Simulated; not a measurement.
An input (DFT with PBEsol, PAW potentials and a 420 eV plane-wave cutoff, no spin-orbit coupling):

Input:
```yaml
crystal:
  lattice:
    - [4.3752636812, 0, 0]
    - [0, 5.1118162217, 0]
    - [0, 0, 3.3404367863]
  atoms:
    - { symbol: In, position: [0.5, 0.5, 0.5] }
    - { symbol: In, position: [0, 0, 0] }
    - { symbol: H, position: [0.5, 0, 0.5] }
    - { symbol: H, position: [0, 0.5, 0] }
    - { symbol: O, position: [0.2789950071, 0.868950579, 0.5] }
    - { symbol: O, position: [0.7210049929, 0.131049421, 0.5] }
    - { symbol: O, position: [0.7789950071, 0.631049421, 0] }
    - { symbol: O, position: [0.2210049929, 0.368950579, 0] }
basis: { ecutwfc: 420, ecutrho_ratio: 4, xc_grid: 2, fft_grid_basis: typed }
kpoints: { mp_grid: { grid: [7, 6, 10] } }
hamiltonian:
  xc: pbesol
  dispersion: none
  pseudopotentials: { kind: paw }
scf: { occupations: { method: fermi_dirac, width: 0.05 } }
relax: { f_tol: 0.005, max_steps: 50, cell: { stress_tol: 0.01, fix: [a, b, gamma] } }
output: { forces: true, stress: true }
checkpoint: { write: state.ck, write_every: 1000 }
```

**Question.** Which symmetry and how many k-points will the program report, and about how many plane waves at Γ?

**Answer.** Space group Pnnm (ITA 58) with 8 operations, k-points 96 of 420, and 1461 plane waves at Γ.

**Question.** And the final pressure?

**Answer.** 6.72 GPa (compression positive).

The cells carry an imposed strain or load. Whether these cells are dynamically stable was not tested. The cell was made from InHO2 (space group Pnnm, No. 58; a cell from a computed database, its experimental status unchecked) by this change: biaxial strain −3.23 %, plane normal [001], relaxed out of plane.
